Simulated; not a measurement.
**BaRuO$_{3}$ in the cubic perovskite structure (space group Pm-3m, No. 221; ferromagnetic; a cell from a computed database, its experimental status unchecked)**

```
BaRuO3
1.0
    3.97438     0.00000     0.00000
    0.00000     3.97438     0.00000
    0.00000     0.00000     3.97438
Ba Ru O
1 1 3
Cartesian
  0.00000   0.00000   0.00000
  1.98719   1.98719   1.98719
  1.98719   1.98719   0.00000
  0.00000   1.98719   1.98719
  1.98719   0.00000   1.98719
```

Level of theory: PBEsol, no spin-orbit coupling. Γ-centred 12×12×12 mesh, Fermi–Dirac width 0.05 eV.

* **Volume per atom**: 12.56 Å³
* **Density**: 7.58 g/cm³
* **Band gap**: zero
* **Magnetic state**: ferromagnetic
* **Total energy**: -2672.644 eV/atom (σ→0; compares only within this code and set-up)

The magnetic state is the one reached from the starting moments; the real material's order can differ, and small cells can't hold many antiferromagnetic ones. Whether these cells are dynamically stable was not tested. No Hubbard U is applied, and correlation can decide whether such a compound is a metal. Many cubic perovskites are stable only at high temperature; tilts and polar distortions were not tested.
